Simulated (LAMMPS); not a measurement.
Impacts of Si atoms on a fresh (001) slab of C (diamond structure) at 300 K, 65° from the normal (azimuth 22°), up to 40 at each energy; slab depth and time followed grow with the energy.

All values are model results, not measurements: classical MD, pair style tersoff/zbl, file SiC.tersoff.zbl (LAMMPS).

```json
[
 {"energy (eV)": "20", "mean depth of stopped ions": "-1.17 ± 0.02 Å", "reflected": "0 of 40", "sputter yield": "0 atoms/ion", "vacant sites below 4 Å": "0"},
 {"energy (eV)": "100", "mean depth of stopped ions": "-1.05 ± 0.06 Å", "reflected": "9 of 35", "sputter yield": "0.26 ± 0.09 atoms/ion", "vacant sites below 4 Å": "0"},
 {"energy (eV)": "500", "mean depth of stopped ions": "0.1 ± 0.3 Å", "reflected": "5 of 13", "sputter yield": "2.1 ± 0.4 atoms/ion", "vacant sites below 4 Å": "0"},
 {"energy (eV)": "1000", "mean depth of stopped ions": "5 ± 1 Å", "reflected": "1 of 9", "sputter yield": "2.7 ± 0.6 atoms/ion", "vacant sites below 4 Å": "1.7 ± 0.4"}
]
```

Caution: no electronic stopping, which lengthens ranges.

Caution: depths under zero lie above the old surface, the extra atoms can include the ion, and sites are counted after a short relaxation.

Caution: the (001) face starts bulk-cut, without dimer rows.

The ± values are statistical; the model's systematic error is not in them.
